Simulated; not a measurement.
Take BeSe in the zinc blende structure (space group F-43m, No. 216; a = 5.1620 Å) as the base. Axes: x, y, z lie along the cube axes.

The values are results of plane-wave PAW DFT at the r2SCAN level (unnamed code 500 eV), spin-orbit coupling left out, not measurements.

Before the change:

* **Valence-band top at Γ**: 0.00, 0.00, 0.00 eV
* **Shortest interatomic distance**: 2.235 Å

One thing is altered: strain tensor (xx, yy, zz, yz, xz, xy) = (−0.79, −0.58, +1.14, −1.01, +0.50, +0.74) %, atoms relaxed at fixed cell.

Q: What does the calculation give for the valence-band top at Γ after the change?

A: The valence-band top at Γ (three highest levels, from the VBM) becomes 0.00, -0.14, -0.23 eV (base: 0.00, 0.00, 0.00 eV).

Q: What does the calculation give for the shortest interatomic distance after the change?

A: The shortest interatomic distance falls by 0.021 Å to 2.214 Å.

The levels and masses belong to the bands next to the band gap. Whether these cells are dynamically stable was not tested.
